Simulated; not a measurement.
A self-consistent single point of YSF (P1, 6 atoms in the cell) with the unnamed code.

Computed with PBEsol, PAW files made with PBE (plane waves; the unnamed code).

The change in words: atoms moved at random. Reference geometry:
```yaml
crystal:
  lattice:
    - [3.76469, 0.00000, 0.00000]
    - [0.00000, 3.76469, 0.00000]
    - [0.00000, 0.00000, 6.81165]
  atoms:
    - { symbol: Y, position: [0.00000, 0.50000, 0.22723] }
    - { symbol: Y, position: [0.50000, 0.00000, 0.77277] }
    - { symbol: S, position: [0.00000, 0.50000, 0.64557] }
    - { symbol: S, position: [0.50000, 0.00000, 0.35443] }
    - { symbol: F, position: [0.00000, 0.00000, 0.00000] }
    - { symbol: F, position: [0.50000, 0.50000, 0.00000] }
```

Reference input (self-consistent single point, DFT, PBEsol, plane waves, PAW files made with PBE): kpoints.mp_grid.grid = 6 6 4; hamiltonian.xc = pbesol; hamiltonian.pseudopotentials = {kind: paw} (the program's default PAW files); scf.occupations.method = fixed. This run's input differs from it in these lines:

Unnamed-code input:
```diff
@@ -6,8 +6,8 @@
   atoms:
-    - { symbol: Y, position: [0.00000000, 0.50000000, 0.22723000] }
-    - { symbol: Y, position: [0.50000000, 0.00000000, 0.77277000] }
-    - { symbol: S, position: [0.00000000, 0.50000000, 0.64557000] }
-    - { symbol: S, position: [0.50000000, 0.00000000, 0.35443000] }
-    - { symbol: F, position: [0.00000000, 0.00000000, 0.00000000] }
-    - { symbol: F, position: [0.50000000, 0.50000000, 0.00000000] }
+    - { symbol: Y, position: [0.00691000, 0.51287700, 0.21711500] }
+    - { symbol: Y, position: [0.51863300, -0.01309600, 0.77819300] }
+    - { symbol: S, position: [-0.00411700, 0.49859300, 0.64820000] }
+    - { symbol: S, position: [0.48856600, -0.00491100, 0.35351300] }
+    - { symbol: F, position: [-0.00646400, 0.00326500, 0.00433500] }
+    - { symbol: F, position: [0.49647200, 0.50327200, -0.00135700] }
 kpoints:
```

Output (repeated stretches shortened):

```
SCF iter   1: F=—  HF=-10995.572965 eV  |F-HF|=—  |Δ(HF+E_count)|=         —  Δρ=3.68e-1  dr2=2.13e2  ethr=3.10e-3  ⟨swp⟩=5.2  Hψ=9794  notcnv=0  defer=190
all-band conjugate gradients solve this SCF's bands
   [... lines left out ...]
SCF iter   9: F=—  HF=-10973.645007 eV  |F-HF|=—  |Δ(HF+E_count)|=   5.24e-4  Δρ=3.42e-4  dr2=2.00e-4  ethr=4.22e-6  ⟨swp⟩=2.1  Hψ=3222  notcnv=0  defer=304
SCF iter  10: F=—  HF=-10973.644945 eV  |F-HF|=—  |Δ(HF+E_count)|=   6.20e-5  Δρ=3.43e-5  dr2=1.49e-6  ethr=4.17e-7  ⟨swp⟩=2.1  Hψ=3276  notcnv=0  defer=304
SCF iter  11: F=—  HF=-10973.644947 eV  |F-HF|=—  |Δ(HF+E_count)|=   1.91e-6  Δρ=5.56e-6  dr2=2.50e-8  ethr=2.08e-10  ⟨swp⟩=12.9  Hψ=16536  notcnv=0
SCF iter  12: F=-10973.644947 eV  HF=-10973.644947 eV  |F-HF|=1.55e-10  |Δ(HF+E_count)|=   2.82e-9  Δρ=1.30e-6  dr2=1.09e-9  ethr=5.20e-11  ⟨swp⟩=2.0  Hψ=8070  notcnv=0
SCF 1 converged in 12 iterations: F = -10973.644947 eV  dr2 = 1.09e-9
Free energy (F): -10973.644947 eV
Internal energy: -10973.644947 eV  (E = F + TS)
E sigma→0 (E₀):  -10973.644947 eV
Fermi energy:    9.703623 eV
--- Forces (eV/Å), atoms counted from 1 ---
  atom   1  Y     -0.31722093    -0.33031789     0.82832086
  atom   2  Y     -0.47963732     0.29195595    -0.61600361
  atom   3  S      0.26470632    -0.14320394    -0.18749412
  atom   4  S      0.30495251     0.24333997     0.13054647
  atom   5  F      0.14549146     0.01110233    -0.17746452
  atom   6  F      0.08171280    -0.07287658     0.02210163
--- Stress (GPa, compression-positive) ---
       -1.637991       0.044063      -0.074839
        0.044063      -1.917189      -0.036865
       -0.074839      -0.036865      -1.052343
  P = ⅓ Tr σ = -1.5358 GPa (-15.358 kbar)
  The stress holds the Pulay correction. Without it, at fixed plane waves, as pw.x and ABINIT print it: P = -1.6957 GPa
```

The run converged in 12 iterations. Against the reference run the free energy goes up by 15.7 meV/atom, the pressure goes from -2.26 to -1.54 GPa, the largest force goes from 0.128 to 0.946 eV/Å and the gap on the mesh goes from 1.199 to 1.349 eV.

The starting cell comes from a database of computed structures (which also holds hypothetical and non-ambient phases and stackings), without a prior relaxation at this level. Its lattice was rescaled by a random factor within 2.5 % of one. For this run, on top of that: atoms moved at random. The unnamed code's pressure includes its estimate of the finite-basis (Pulay) stress.
